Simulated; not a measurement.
**One structure in several materials: (100) film, 1 layers, bare**

These are PBE (plane waves to 420 eV, PAW) values and carry that method's errors.

Model cells with vacuum, each a free-standing single atomic layer cut from its own PBE crystal and run as a single point at the crystal's in-plane lattice, with one atom per cell. Spin was allowed only where a name says so, and then only in ferromagnetic order; antiferromagnetic order, which may lie lower, was not tried.

Scalar-relativistic, no spin-orbit coupling.

| material | work function (eV) |
|---|---|
| Na (bcc) | 2.96 |
| W (bcc), spin-polarised, net moment 2.6 μB | 4.55 |
| V (bcc), spin-polarised, net moment 3.4 μB | … |
| K (bcc) | 2.47 |
| Fe (bcc), spin-polarised, net moment 3.3 μB | 4.00 |
| Ta (bcc), spin-polarised, net moment 2.6 μB | 4.48 |
| Nb (bcc), spin-polarised, net moment 2.7 μB | 4.31 |
| Mo (bcc), spin-polarised, net moment 3.5 μB | 4.19 |
| Li (bcc) | … |

### Question
Fill in the missing entries.

### Answer

- V (bcc), spin-polarised, net moment 3.4 μB, work function (eV): 4.26
- Li (bcc), work function (eV): 3.29
